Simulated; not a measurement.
MgO2H2 (P-3m1, No. 164), treated with PBEsol (PAW).

Numerical settings: plane-wave cutoff 520 eV, 12×12×8 k mesh (along the axes of the cell as run), Fermi–Dirac smearing 0.01 eV, scalar-relativistic PAW data made under PBE.

Shape and atoms are relaxed at each volume.

Pressure at four volumes; x = ln(V/7.875 Å³). One pressure is withheld.

```csv
V (Å³/atom),x,P (GPa)
7.560,-0.0408,?
7.717,-0.0203,1.08
7.875,0.0000,0.00
8.190,0.0392,-1.63
```

Question: Pass a parabola P(x) through the three rows shown, estimate the bulk modulus and its pressure derivative near zero pressure, and predict the withheld pressure.

Answer: Slopes between the rows: (0.00 − (1.08))/(0.0000 − (-0.0203)) = -53.20 and (-1.63 − (0.00))/(0.0392 − (0.0000)) = -41.58 GPa. Their difference over the span 0.0595 is c = 11.62/0.0595 = 195.3 GPa, so P(x) = 1.08 + (-53.20)(x − (-0.0203)) + 195.3 (x − (-0.0203))(x − (0.0000)). At the middle row B = −dP/dx = −[-53.20 + 195.3 × 0.0203] = 49.2 GPa, and B′ = dB/dP = 2c/B = 7.9. At x = -0.0408 the parabola gives 2.33 GPa; the run gives 2.40 GPa. The Birch–Murnaghan fit to the energies at all volumes has B0 = 49.7 GPa and B′ = 8.7.

Note: the bulk modulus comes from volumes at which shape and atoms were relaxed.

The program is an electronic-structure code.
